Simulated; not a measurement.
Start of a relaxation of TiSe2 on TaSe2 (TaSe2 trigonal-prismatic (1H); TiSe2 octahedral (1T); layers strained to one cell):

```xyz
6
Lattice="3.4374 0.0000 0.0000 -1.7187 2.9769 0.0000 0.0000 0.0000 27.5600" Properties=species:S:1:pos:R:3 pbc="T T T"
Se     1.7187     0.9923     9.0000
Ta     0.0000     1.9846    10.6800
Se     1.7187     0.9923    12.3600
Se     0.0000     1.9846    15.4600
Ti     0.0000     0.0000    17.0100
Se     1.7187     0.9923    18.5600
```

These are PBE (plane waves to 420 eV, PAW) values and carry that method's errors. Spin–orbit coupling is left out; the runs are not spin-polarised. Its k-point mesh 15×15×1, Fermi–Dirac width 0.05 eV. A dipole correction is on.

Without a dispersion term the force test is met over a range of spacings. Held fixed: the whole cell; free forces relaxed under 0.012 eV/Å.

### Question
What does it relax into, and how much energy is released?

### Answer
The energy falls by 0.046 eV, and the end has space group P3m1, which the start had and the run cannot lower; the largest move of an atom within the cell is 0.377 Å (Se6).

```xyz
6
Lattice="3.4374 0.0000 0.0000 -1.7187 2.9769 0.0000 0.0000 0.0000 27.5600" Properties=species:S:1:pos:R:3 pbc="T T T"
Se     1.7187     0.9923     8.6594
Ta     0.0000     1.9846    10.3473
Se     1.7187     0.9923    12.0331
Se     0.0000     1.9846    15.7504
Ti     0.0000     0.0000    17.3426
Se     1.7187     0.9923    18.9372
```
